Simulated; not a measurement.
Band offset of GaP/GaAs (10-10) on GaAs by the potential line-up, from a (10-10) superlattice of 4 layers of GaP and 4 of GaAs (both in the wurtzite type), in-plane lattice that of GaAs; the cell holds Ga16P8As8 (GaP and GaAs held in this type, which need not be the stable form). Offsets are the edge of GaAs less that of GaP.

Levels used, each named beside its values: PBE (plane waves to 420 eV, PAW); HSE06 (plane waves to 420 eV, PAW); HSE06 with spin-orbit coupling (plane waves to 420 eV, PAW). Geometries and values that name no level are of the first. Values not marked SOC have no spin–orbit coupling; PBE gaps are too small against experiment. Its k-point mesh 8×5×1, Fermi–Dirac width 0.01 eV. HSE06 ran on meshes of its own (4×3×1, 5×3×3, 4×3×3); its edges and gaps are taken over the mesh and over extra points off it, mostly where PBE has its edges.

```
quantity (eV)                                          GaP   GaAs
---------------------------------------------------  -----  -----
valence edge over the bulk's mean potential (HSE06)  2.689  1.297
conduction edge over the same (HSE06)                4.271  2.305
```

In the superlattice the mean electrostatic potential energy in GaAs lies +1.621 eV against that in GaP (PBE).

Problem. Work out the offsets.

Solution. Valence: 1.297 − (2.689) + (+1.621) = +0.23 eV. Conduction: 2.305 − (4.271) + (+1.621) = -0.35 eV.
